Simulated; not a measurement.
**Convergence test for Ga2O3 (P1, 10 atoms in the cell)**

```
Ga2O3
1.0
    2.49870     1.44263     4.48355
   -2.49870     1.44263     4.48355
    0.00000    -2.88525     4.48355
Ga O
4 6
Direct
  0.85643   0.85919   0.85097
  0.14116   0.14536   0.14669
  0.64003   0.64157   0.64182
  0.35870   0.35585   0.35365
  0.74977   0.45131   0.04938
  0.24988   0.55887   0.94851
  0.05524   0.74755   0.45138
  0.94728   0.25098   0.55114
  0.44594   0.05027   0.75500
  0.55558   0.93905   0.25147
```

Method: PBE0, PAW files made with PBE (plane waves).

The starting cell comes from a database of computed structures (which also holds hypothetical and non-ambient phases and stackings), without a prior relaxation at this level. Its atoms were displaced at random from the sites of space group no. 167. The program's pressure includes its estimate of the finite-basis (Pulay) stress.

Held fixed: basis.ecutwfc = 420 eV; hamiltonian.xc = pbe0; hamiltonian.pseudopotentials = {kind: paw} (the program's default PAW files); scf.occupations.method = fixed.

ΔF is the free energy per atom less that of the last row (4 4 4).

```json
[
 {"kpoints.mp_grid.grid": "1 1 1", "ΔF (meV/atom)": "208.6", "pressure (GPa)": "-4.61", "largest force (eV/Å)": "0.919", "gap on the mesh (eV)": "5.718", "k-points": "1", "iterations": "22"},
 {"kpoints.mp_grid.grid": "2 2 2", "ΔF (meV/atom)": "8.1", "pressure (GPa)": "-1.76", "largest force (eV/Å)": "0.616", "gap on the mesh (eV)": "5.425", "k-points": "8", "iterations": "22"},
 {"kpoints.mp_grid.grid": "3 3 3", "ΔF (meV/atom)": "0.40", "pressure (GPa)": "-1.55", "largest force (eV/Å)": "0.622", "gap on the mesh (eV)": "5.307", "k-points": "14", "iterations": "20"},
 {"kpoints.mp_grid.grid": "4 4 4", "ΔF (meV/atom)": "0.00", "pressure (GPa)": "-1.53", "largest force (eV/Å)": "0.621", "gap on the mesh (eV)": "5.273", "k-points": "36", "iterations": "20"}
]
```

Pressure within 0.2 GPa of the last row: from kpoints.mp_grid.grid = 3 3 3 on; the one before it is off by 0.24 GPa. Only the last setting checks this, so the series should go further.

The gap is read on the k-point mesh of the run and can differ from the gap over the whole zone at this level.

Keys are those of the program.
